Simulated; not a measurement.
Defect: S vacancy in monolayer 1H MoS2, neutral cell. The step: one S atom jumps into the vacancy from a nearby S site; the atom moves 3.02 Å along (-0.95, 0.00, 0.00) of the unit cell; the moving atom starts with neighbours 2 Mo at 2.40, Mo at 2.44; S at 3.10, S at 3.11 Å and ends with 2 Mo at 2.40, Mo at 2.44; S at 3.10, S at 3.11 Å. DFT values are from the program (plane-wave PAW, 420 eV unless said) in a cell of 48 host sites, spin-restricted, static, with no finite-size correction. The charge state is imposed; whether it is stable for some Fermi level was not computed. Forms of the defect that were not tried may lie lower. For the PBE band: the program found a first-order saddle point.

| Level | Forward barrier (eV) | Cost of the band or of the saddle's single point |
|---|---|---|
| CHGNet universal potential (has no charge state), its own band | 1.11 | - |
| PBE, the Γ point alone, band relaxed | 2.37 | about 80 core-minutes (a rough figure) |
| PBE, a 2×2×1 k-point mesh through Γ, same geometries | 2.31 | roughly 5 core-minutes |
| r2SCAN at 500 eV, the Γ point alone, same geometries | ___ | very roughly 5 core-minutes |

What belongs in the gaps?


- r2SCAN at 500 eV, the Γ point alone, same geometries, Forward barrier (eV): 2.58

The program is a code for electronic structure.
